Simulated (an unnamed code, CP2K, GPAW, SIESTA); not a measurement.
**Code comparison for WSi2 (P1, 3 atoms in the cell)**

Self-consistent single point, at a second geometry (atoms moved at random). First geometry:

```
CELL_PARAMETERS angstrom
     -1.61078     1.61078     3.92909
      1.61078    -1.61078     3.92909
      1.61078     1.61078    -3.92909
ATOMIC_POSITIONS crystal
  Si 0.66500 0.66500 0.00000
  Si 0.33500 0.33500 0.00000
  W  0.00000 0.00000 0.00000
```

Second geometry:
```
CELL_PARAMETERS angstrom
     -1.61078     1.61078     3.92909
      1.61078    -1.61078     3.92909
      1.61078     1.61078    -3.92909
ATOMIC_POSITIONS crystal
  Si 0.65132 0.63268 0.96639
  Si 0.32477 0.34956 0.00072
  W  0.02391 0.01776 0.03288
```

Shared settings, as the unnamed code writes them: kpoints.mp_grid.grid = 10 10 10; scf.occupations.method = fermi_dirac; scf.occupations.width = 0.136 eV. Potentials and cutoffs stand in the table.

```
code                                                                                                                      model  ΔF from the first geometry (meV/atom)  pressure (GPa)  largest force (eV/Å)       cutoff
------  -----------------------------------------------------------------------------------------------------------------------  -------------------------------------  --------------  --------------------  -----------
SIESTA  GGA PBE, numerical atomic orbitals DZP, PseudoDojo PBE standard norm-conserving potentials (rewritten from UPF to PSML)                                   58.1            6.34                 1.866  grid 350 Ry
GPAW                                                                               PBE, GPAW PAW datasets PBE (gpaw-data 1.0.1)                                   57.8            4.94                 1.840       550 eV
CP2K                                                    PBE, GPW, DZVP-MOLOPT-SR-GTH basis, GTH-PBE potentials (GTH_POTENTIALS)                                   55.9            3.90                 1.785  grid 500 Ry
unnamed                                                                                                  PBE, default PAW files                                   56.7            4.19                 1.804      default
```

Size of the force on each atom (eV/Å): Sizes of forces hide their directions.

```csv
code,Si1,Si2,W3
SIESTA,1.866,0.762,1.648
GPAW,1.840,0.736,1.674
CP2K,1.785,0.718,1.613
unnamed code,1.804,0.720,1.644
```

On the unnamed code's run: spin-orbit coupling is off. Spin polarisation is off.

The spread over the programs that give each value: ΔF from the first geometry within 2.2 meV/atom; pressure within 2.44 GPa; largest force within 0.081 eV/Å.

SIESTA and CP2K use small atom-centred bases, whose incompleteness enters pressures, forces and empty levels differently from a plane-wave cutoff. The unnamed code's pressure is given at a fixed set of plane waves, as the other plane-wave codes print theirs; with its correction for the finite basis it is 4.24 GPa. In the pressure, SIESTA (by 1.77) lies more than 1 GPa from the median of the plane-wave programs.

The starting cell has typed, rounded lattice constants, without a prior relaxation at this level. Its lattice was rescaled by a random factor within 2.5 % of one. For this run, on top of that: atoms moved at random.

Left out of this page: Elk (not drawn, or without a comparable value).

Keys are those of the unnamed code.
